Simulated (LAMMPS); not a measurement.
LAMMPS input (classical MD, pair style eam, the elements' _u3.eam files (universal-3 set of Foiles, Baskes and Daw)):

```
units metal
atom_style atomic
atom_modify map array
boundary p p p
read_data cell.data
pair_style eam
pair_coeff 1 1 Cu_u3.eam
pair_coeff 2 2 Ag_u3.eam
pair_coeff 3 3 Au_u3.eam
pair_coeff 4 4 Ni_u3.eam
pair_coeff 5 5 Pd_u3.eam
pair_coeff 6 6 Pt_u3.eam
mass 1 63.5460
mass 2 107.8682
mass 3 196.9666
mass 4 58.6934
mass 5 106.4200
mass 6 195.0840
neighbor 1.5 bin
neigh_modify every 1 delay 0 check yes one 6000 page 200000
timestep 0.002
compute xu all property/atom xu yu zu
thermo_style custom step temp pe etotal enthalpy press vol lx ly lz
thermo_modify norm no flush no
thermo 1000
fix br all box/relax aniso 0 vmax 0.001
min_style cg
minimize 0 0.0001 3000 15000
unfix br
velocity all create 994 5916022 dist gaussian mom yes
fix md0 all npt temp 994 3180.8 0.1 iso 30000 30000 1.0 drag 2.0
run 1500
unfix md0
fix md0 all npt temp 3180.8 3180.8 0.1 iso 30000 30000 1.0 drag 2.0
run 1000
unfix md0
fix md0 all npt temp 3180.8 3180.8 0.1 iso 30000 30000 1.0
run 3000
unfix md0
fix md0 all nvt temp 3180.8 2290 0.1
run 2000
unfix md0
fix md0 all npt temp 2290 2290 0.1 iso 0 0 1.0 drag 1.0
run 5000
unfix md0
fix md0 all npt temp 2290 2290 0.1 iso 0 0 1.0
run 15000
unfix md0
change_box all x final 0 40.64247 y final 0 40.64750 z final 0 40.63746 remap units box
fix md0 all nvt temp 2290 2290 0.1
run 1500
unfix md0
fix vis all ave/time 2 1 2 c_thermo_press[*] file press.txt
fix md0 all nvt temp 2290 2290 1.0
run 30000
unfix md0
unfix vis
fix md0 all nve
run 4000
unfix md0
```

The data file holds a crystal, Pd (fcc) with 75 % of Pd sites Pt, 4000 atoms. The run melts it at 3180.8 K, cools the melt to 2290 K within a few picoseconds and then settles it at 0 GPa.

End of the log (thermodynamic rows thinned):

```
# run of 4000 steps: all nve
   Step         temp           pe       etotal        press          vol           lx           ly           lz
  61005      2304.58     -19124.1     -17932.8     -2194.44      67133.7      40.6425      40.6475      40.6375
  61165      2310.03     -19126.9     -17932.8     -414.223      67133.7      40.6425      40.6475      40.6375
  61325      2291.24     -19117.2     -17932.8      207.368      67133.7      40.6425      40.6475      40.6375
  61485      2289.41     -19116.2     -17932.8     -2048.06      67133.7      40.6425      40.6475      40.6375
  61645      2259.99       -19101     -17932.8     -83.0253      67133.7      40.6425      40.6475      40.6375
  61805      2240.06     -19090.7     -17932.8      1530.66      67133.7      40.6425      40.6475      40.6375
  61965      2308.54     -19126.1     -17932.8     -1034.48      67133.7      40.6425      40.6475      40.6375
  62125      2268.05     -19105.2     -17932.8      1914.89      67133.7      40.6425      40.6475      40.6375
  62285       2237.8     -19089.6     -17932.8      1940.09      67133.7      40.6425      40.6475      40.6375
  62445      2296.33     -19119.8     -17932.8     -2249.94      67133.7      40.6425      40.6475      40.6375
  62605      2304.16     -19123.9     -17932.8     -1172.73      67133.7      40.6425      40.6475      40.6375
  62765      2261.51     -19101.8     -17932.8       2779.4      67133.7      40.6425      40.6475      40.6375
  62925      2297.54     -19120.4     -17932.8      543.437      67133.7      40.6425      40.6475      40.6375
  63085       2291.5     -19117.3     -17932.8      -981.35      67133.7      40.6425      40.6475      40.6375
  63245      2262.42     -19102.3     -17932.8      -811.25      67133.7      40.6425      40.6475      40.6375
  63405      2272.06     -19107.3     -17932.8     -1623.42      67133.7      40.6425      40.6475      40.6375
  63565      2317.18     -19130.6     -17932.8     -1745.91      67133.7      40.6425      40.6475      40.6375
  63725      2295.75     -19119.5     -17932.8     -2363.26      67133.7      40.6425      40.6475      40.6375
  63885      2268.02     -19105.2     -17932.8      103.846      67133.7      40.6425      40.6475      40.6375
  64045      2292.37     -19117.8     -17932.8      581.811      67133.7      40.6425      40.6475      40.6375
  64205      2255.65     -19098.8     -17932.8      1341.56      67133.7      40.6425      40.6475      40.6375
  64365      2268.16     -19105.2     -17932.8       -399.7      67133.7      40.6425      40.6475      40.6375
  64525       2269.5     -19105.9     -17932.8      1999.72      67133.7      40.6425      40.6475      40.6375
  64685      2316.48     -19130.2     -17932.8      330.064      67133.7      40.6425      40.6475      40.6375
  64845      2269.17     -19105.8     -17932.8     -525.729      67133.7      40.6425      40.6475      40.6375
```

- state found = liquid
- density = 17.107 ± 0.002 g/cm³
- volume per atom = 16.785 ± 0.002 Å³
- enthalpy per atom = -4.4817 ± 0.0006 eV
- first peak of g(r), Pd-Pt = 2.67 Å, height 2.2
- coordination number of Pd by Pt = 9.7 (counted to 3.78 Å)
